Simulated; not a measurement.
Start from Sn (space group I4_1/amd, No. 141).

```
Sn
1.0
   -2.91645     2.91645     1.57904
    2.91645    -2.91645     1.57904
    2.91645     2.91645    -1.57904
Sn
2
Direct
  0.75000   0.25000   0.50000
  0.00000   0.00000   0.00000
```

The other end (x = 1) is Cu (space group I4_1/amd, No. 141; a hypothetical phase, not in the database extracts checked): 12.44 Å³/atom, gap zero; copper's stable phase is fcc, which lies lower in energy.

The values are results of PBEsol (PAW; 420 eV plane waves; without spin-orbit coupling), not measurements.

Before the change:

```
Item               Result
---------------  --------
Band gap             zero
Volume per atom  26.86 Å³
```

Perturbation: Cu replaces 75.0 % of the Sn, ordered in a cell of 8 atoms (starting symmetry P2/c) and fully relaxed.

Tabulated Pauling electronegativity and covalent radius: Sn 1.96, 1.39 Å; Cu 1.90, 1.32 Å.

Starting cell:

```xyz
8
Lattice="0.0000 0.0000 -2.6597 -2.4562 2.4562 1.3299 9.8249 9.8249 0.0000" Properties=species:S:1:pos:R:3 pbc="T T T"
Cu     0.0000     2.4562    -1.9948
Sn     2.4562     4.9125    -0.6649
Cu     4.9125     7.3687    -1.9948
Cu     7.3687     9.8249    -0.6649
Cu     0.0000     0.0000     0.0000
Sn     0.0000     4.9125     0.0000
Cu     2.4562     7.3687     1.3299
Cu     4.9125     9.8249     0.0000
```

Problem. Predict the new band gap, volume per atom and mixing energy.

Solution. The band gap is still zero; the volume per atom decreases by 11.76 Å³ (26.86 Å³ → 15.10 Å³); the mixing energy is -0.16 eV/atom (to 0.01 eV only: unlike meshes or grids) (against Cu in the hypothetical β-Sn structure; against stable fcc Cu it would be less negative, so this is not the alloy's formation energy).

Each cell is one ordered arrangement of few atoms, which overstates ordering effects compared with a random alloy. Stability against distortions was not tested. All final runs are without spin polarisation. Under x(Cu) = 0.75, 8 atoms, P2/c the cell changed shape so far that it is another structure (Pmma).
